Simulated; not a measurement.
Given:

```xyz
1
Lattice="0.0000 2.9695 2.9695 2.9695 0.0000 2.9695 2.9695 2.9695 0.0000" Properties=species:S:1:pos:R:3 pbc="T T T"
Ba     0.0000     0.0000     0.0000
```

No spin polarisation.

Level of theory: PBEsol (PAW, spin-orbit coupling left out). Settings: 19×19×19 k-points, 0.1 eV Fermi–Dirac smearing.

Task: Predict the pressure and band gap.

Result: 
- Pressure: 1.1 GPa
- Band gap: zero

The cells carry an imposed strain or load. Whether these cells are dynamically stable was not tested. The cell was made from Ba in the fcc (Cu type) structure (space group Fm-3m, No. 225; a cell from a computed database, its experimental status unchecked) by this change: isotropic strain −3.67 %. This is not the structure that Ba has at room temperature and ambient pressure.
